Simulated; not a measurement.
```xyz
16
Lattice="0.0000 4.3082 4.3082 4.3464 -0.0074 4.3156 4.3464 4.3156 -0.0074" Properties=species:S:1:pos:R:3 pbc="T T T"
Al     0.0000     0.0000     0.0000
Ti     2.1732     2.1578    -0.0037
Ti     2.1732    -0.0037     2.1578
Al     4.3464     2.1541     2.1541
Ti     0.0000     2.1541     2.1541
Ti     2.1732     4.3119     2.1504
Ti     2.1732     2.1504     4.3119
Ti     4.3464     4.3082     4.3081
C      2.1605     2.1541     2.1541
C      4.3464     4.3146     2.1531
C      4.3464     2.1531     4.3146
C      6.5069     4.3082     4.3082
C      2.1859     4.3082     4.3082
C      4.3464     6.4632     4.3017
C      4.3464     4.3017     6.4632
C      6.5324     6.4622     6.4622
```

Computed with PBE (plane waves to 420 eV, PAW). Spin–orbit coupling is left out; the runs are not spin-polarised. Its k-point mesh 6×6×6, Fermi–Dirac width 0.05 eV.

Task: From the relaxed alloy cell above, work out its composition and order, its volume per atom and its bond lengths.

Result: A 16-atom cell of (Ti,Al)C started in the rock salt structure, site fractions Ti 0.750, Al 0.250, short-range order -0.11 in the first shell of the mixed sites (0 is random, a negative value favours unlike neighbours), space group Cmmm at the end, an ordered arrangement that its symmetry holds.
* **volume per atom**: 10.12 Å³
* **C–Ti bonds**: 2.161 Å on average, from 2.155 to 2.173 (36)
* **Al–C bonds**: 2.169 Å on average, from 2.161 to 2.186 (12)
* **structure type**: still rock salt after relaxation, slightly distorted: each carbon keeps six metal neighbours
